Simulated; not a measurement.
The starting structures come from a database of crystals and need not be the phases stable at ambient conditions.

**Evanescent states of BaS3 (P-42_1m, not sure to be the ambient phase, 8 atoms a cell, 25.5 Å³ an atom) along the normal of (110)**

Calculation: r2SCAN (plane waves, PAW).

The gap is the functional's own, uncorrected, and κ follows it; spin-orbit coupling is left out.

Energies count from the valence-band top; κ is the least over a 8×4 mesh across the current.

| E (eV) | κ (1/Å) | where |
|---|---|---|
| 0.05 | 0.085 | Γ |
| 0.15 | 0.141 | Γ |
| 0.25 | 0.173 | Γ |
| 0.35 | 0.195 | Γ |
| 0.45 | (withheld) | Γ |
| 0.55 | (withheld) | Γ |
| 0.65 | (withheld) | Γ |
| 0.75 | (withheld) | Γ |
| 0.85 | (withheld) | Γ |
| 0.95 | (withheld) | Γ |
| 1.05 | (withheld) | Γ |
| 1.15 | (withheld) | Γ |
| 1.25 | (withheld) | Γ |
| 1.35 | (withheld) | Γ |
| 1.45 | 0.159 | Γ |
| 1.55 | 0.138 | Γ |
| 1.65 | 0.109 | Γ |
| 1.75 | 0.043 | off Γ |

### Question
What belongs in the gaps?

### Answer

- 0.45, κ (1/Å): 0.209
- 0.55, κ (1/Å): 0.219
- 0.65, κ (1/Å): 0.223
- 0.75, κ (1/Å): 0.225
- 0.85, κ (1/Å): 0.223
- 0.95, κ (1/Å): 0.219
- 1.05, κ (1/Å): 0.212
- 1.15, κ (1/Å): 0.203
- 1.25, κ (1/Å): 0.191
- 1.35, κ (1/Å): 0.177
